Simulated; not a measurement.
The structure below was relaxed with r2SCAN (plane waves to 500 eV, PAW, no SOC).

Space group Fm-3m (No. 225); a = b = c = 5.1744 Å, α = β = γ = 90.00°

```
atom  site  symmetry       x       y       z
----  ----  --------  ------  ------  ------
Ge      4a      m-3m  0.0000  0.0000  0.0000
Ti      4b      m-3m  0.5000  0.5000  0.5000
```

Question: Write out a cell with all atoms.

Answer: 
```cif
data_Ge4Ti4
_chemical_formula_sum 'Ge4 Ti4'
_space_group_name_H-M_alt 'P 1'
_space_group_IT_number 1
_cell_length_a 5.17444
_cell_length_b 5.17444
_cell_length_c 5.17444
_cell_angle_alpha 90.000
_cell_angle_beta 90.000
_cell_angle_gamma 90.000
loop_
_space_group_symop_operation_xyz
  'x, y, z'
loop_
_atom_site_label
_atom_site_type_symbol
_atom_site_fract_x
_atom_site_fract_y
_atom_site_fract_z
_atom_site_occupancy
Ge1 Ge 0.00000 0.00000 0.00000 1
Ti1 Ti 0.50000 0.00000 0.00000 1
Ge2 Ge 0.00000 0.50000 0.50000 1
Ti2 Ti 0.50000 0.50000 0.50000 1
Ge3 Ge 0.50000 0.00000 0.50000 1
Ti3 Ti 0.00000 0.00000 0.50000 1
Ge4 Ge 0.50000 0.50000 0.00000 1
Ti4 Ti 0.00000 0.50000 0.00000 1
```
This is the conventional cell.

No symmetry-breaking start was tried, so stability is untested. The final runs are not spin-polarised. The cell is TiC, after this change: C → Ge; the result is a hypothetical phase, not in the database extracts checked.

The program is a quantum-chemistry and plane-wave code.
